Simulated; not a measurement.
A structure of (CaO)6/(CdO)8 rock salt (001) superlattice on CaO off equilibrium:

```yaml
crystal:
  lattice:
    - [3.41619, 0.00000, 0.00000]
    - [0.00000, 3.41619, 0.00000]
    - [0.00000, 0.00000, 33.41139]
  atoms:
    - { symbol: Ca, position: [0.00000, 0.00000, 0.00000] }
    - { symbol: O, position: [0.50000, 0.50000, 0.00000] }
    - { symbol: Ca, position: [0.50000, 0.50000, 0.07230] }
    - { symbol: O, position: [0.00000, 0.00000, 0.07230] }
    - { symbol: Ca, position: [0.00000, 0.00000, 0.14460] }
    - { symbol: O, position: [0.50000, 0.50000, 0.14460] }
    - { symbol: Ca, position: [0.50000, 0.50000, 0.21690] }
    - { symbol: O, position: [0.00000, 0.00000, 0.21690] }
    - { symbol: Ca, position: [0.00000, 0.00000, 0.28920] }
    - { symbol: O, position: [0.50000, 0.50000, 0.28920] }
    - { symbol: Ca, position: [0.50000, 0.50000, 0.36150] }
    - { symbol: O, position: [0.00000, 0.00000, 0.36150] }
    - { symbol: Cd, position: [0.00000, 0.00000, 0.43303] }
    - { symbol: O, position: [0.50000, 0.50000, 0.43303] }
    - { symbol: Cd, position: [0.50000, 0.50000, 0.50381] }
    - { symbol: O, position: [0.00000, 0.00000, 0.50381] }
    - { symbol: Cd, position: [0.00000, 0.00000, 0.57458] }
    - { symbol: O, position: [0.50000, 0.50000, 0.57458] }
    - { symbol: Cd, position: [0.50000, 0.50000, 0.64536] }
    - { symbol: O, position: [0.00000, 0.00000, 0.64536] }
    - { symbol: Cd, position: [0.00000, 0.00000, 0.71614] }
    - { symbol: O, position: [0.50000, 0.50000, 0.71614] }
    - { symbol: Cd, position: [0.50000, 0.50000, 0.78691] }
    - { symbol: O, position: [0.00000, 0.00000, 0.78691] }
    - { symbol: Cd, position: [0.00000, 0.00000, 0.85769] }
    - { symbol: O, position: [0.50000, 0.50000, 0.85769] }
    - { symbol: Cd, position: [0.50000, 0.50000, 0.92846] }
    - { symbol: O, position: [0.00000, 0.00000, 0.92846] }
```

These are PBE (plane waves to 420 eV, PAW) values and carry that method's errors. Scalar-relativistic, without spin–orbit coupling. Its k-point mesh 9×9×1, Fermi–Dirac width 0.01 eV.

### Question
What forces act on the atoms (eV/Å, in the order given), and what is the pressure?

### Answer
```tsv
atom	Fx	Fy	Fz
Ca1	0.000	0.000	-0.488
O2	0.000	0.000	0.405
Ca3	0.000	0.000	-0.027
O4	0.000	0.000	0.038
Ca5	0.000	0.000	-0.005
O6	0.000	0.000	-0.004
Ca7	0.000	0.000	0.005
O8	0.000	0.000	0.004
Ca9	0.000	0.000	0.027
O10	0.000	0.000	-0.038
Ca11	0.000	0.000	0.488
O12	0.000	0.000	-0.405
Cd13	0.000	0.000	0.136
O14	0.000	0.000	-0.068
Cd15	0.000	0.000	-0.011
O16	0.000	0.000	-0.058
Cd17	0.000	0.000	0.004
O18	0.000	0.000	-0.003
Cd19	0.000	0.000	0.001
O20	0.000	0.000	-0.001
Cd21	0.000	0.000	-0.001
O22	0.000	0.000	0.001
Cd23	0.000	0.000	-0.004
O24	0.000	0.000	0.003
Cd25	0.000	0.000	0.011
O26	0.000	0.000	0.058
Cd27	0.000	0.000	-0.136
O28	0.000	0.000	0.068
```

Pressure: -1.27 GPa.
